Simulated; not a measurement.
We look at the strain energy of Be, cell A over cell B. The value is E(A) − E(B), in meV per atom.

A: Be (hcp, P6₃/mmc), 2 atoms in the cell, strained: lattice held at the given values, k-point mesh 23×23×13 on the run's own vectors.
```
CELL_PARAMETERS angstrom
      2.31008     0.00000     0.00000
     -1.15504     2.00058     0.00000
      0.00000     0.00000     3.57410
ATOMIC_POSITIONS crystal
  Be 0.33333 0.66667 0.75000
  Be 0.66667 0.33333 0.25000
```

B: Be (hcp, P6₃/mmc), 2 atoms in the cell, the reference for the strain: lattice held at the given values, k-point mesh 23×23×13 on the run's own vectors.
```xyz
2
Lattice="2.2648 0.0000 0.0000 -1.1324 1.9614 0.0000 0.0000 0.0000 3.5741" Properties=species:S:1:pos:R:3 pbc="T T T"
Be     0.0000     1.3076     2.6806
Be     1.1324     0.6538     0.8935
```

All numbers come from an electronic-structure code, plane waves with PAW, the program's default PAW set, cutoff 420 eV, 500 eV for r2SCAN. The structures are at rest with PBE, within the held lattices; other levels are single points on them. Neutral cells; Fermi-Dirac smearing of at most 0.10 eV in the solids, energies taken to zero width. The lattices are those relaxed with PBE or held as stated, so at other levels the solids can be strained, which adds to the spread. A dispersion term (D3(BJ), or D4 for r2SCAN) was computed beside these levels and is taken off wherever the name lacks it. No zero-point or thermal terms.

### Question
Predict the value from r2SCAN.

### Answer
7 meV/atom for A less B, so Be (hcp, P6₃/mmc) (B) lies lower.

### Question
What do the other levels give, and how wide is the spread?

### Answer
| Functional | value (meV/atom) | less r2SCAN |
|---|---|---|
| PBE | 7 | 0 |

The levels span only 0 meV/atom, too little to tell them apart.
